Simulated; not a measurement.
Base system: PbSe in the rock salt structure (space group Fm-3m, No. 225; a = 6.218 Å).

Now apply this change: cell and atoms relaxed at a pressure of 4.5 GPa.

The values are results of PBE, no spin-orbit coupling, not measurements.

Base, band edges from the VBM (valence, conduction): X -2.92, 3.92; W -0.68, 1.95; L 0.00, 0.43; Γ -1.64, 4.64; K -2.18, 3.40; U -2.18, 3.40 eV.

Give the band edges at the high-symmetry points of the new zone, measured from its valence-band maximum.


```csv
point,valence edge (eV),conduction edge (eV)
Γ,-2.08,4.75
X,-3.49,3.51
U,-2.57,3.36
K,-2.57,3.36
L,0.00,0.17
W,-0.90,1.82
```

The gap is 0.17 eV, direct at L.

With Pb present, leaving out spin-orbit coupling can change the band edges. Load acts through the strain it causes; cell and atoms are relaxed under it. Whether these cells are dynamically stable was not tested. A zero or small gap of PbSe under pressure 4.5 GPa can be the functional's error rather than a property of the material.
